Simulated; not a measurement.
We consider ZrO2 (Pca2₁, No. 29), described by r²SCAN+rVV10 (plane waves, PAW).

Settings: plane-wave cutoff 500 eV, 8×8×8 k mesh, Fermi–Dirac smearing 0.05 eV, scalar-relativistic PAW data made under PBE.

Computed at the level's own relaxed cell.

**Question.** Predict the equilibrium volume per atom and band gap.

**Answer.** 
* **equilibrium volume per atom**: 11.30 Å³/atom
* **band gap**: 4.40 eV (on the SCF k mesh)

Spin–orbit coupling is not included.

Cost on a shared machine: around 18 core-minutes (rough).

The program is a quantum-chemistry and plane-wave code.
